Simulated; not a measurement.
The parent structure is a 12-atom supercell of MoS2 in the 2H-MoS2 type structure (space group P6_3/mmc, No. 194; layered, stacked along the Cartesian z axis) at its relaxed geometry.

```
CELL_PARAMETERS angstrom
      4.72406    -2.72744     0.00000
      1.57469     2.72744     0.00000
      0.00000     0.00000    12.09029
ATOMIC_POSITIONS crystal
  Mo 0.83333 0.50000 0.25000
  Mo 0.33333 0.00000 0.25000
  Mo 0.16667 0.50000 0.75000
  Mo 0.66667 0.00000 0.75000
  S  0.83333 0.50000 0.62049
  S  0.33333 0.00000 0.62049
  S  0.16667 0.50000 0.12049
  S  0.66667 0.00000 0.12049
  S  0.16667 0.50000 0.37951
  S  0.66667 0.00000 0.37951
  S  0.83333 0.50000 0.87951
  S  0.33333 0.00000 0.87951
```

The values are results of PBE-D3(BJ) (PAW; 420 eV plane waves; no spin-orbit coupling), not measurements.

The change: one H atom is added in an open site, starting 2.33 Å from the nearest host atom, atoms relaxed at fixed cell, starting from a slightly rattled geometry.

**Question.** What happens to the final site of the added atom?

**Answer.** The final site of the added atom is 1 S at 1.44 Å.

**Question.** Estimate the effect on the largest displacement of a host atom from its site in the perfect cell.

**Answer.** The largest displacement of a host atom from its site in the perfect cell is 0.09 Å.

Other magnetic orders, which the real material may have, were not ruled out. The cell is small, so the values are those of an ordered compound at a high defect concentration; dilute-limit values will differ. Starting moments died away, wholly or in part, for H interstitial (started 2.33 Å from the nearest host atom); another magnetic solution may exist. The defect cell is spin-polarised and ends with 0.0 μB.
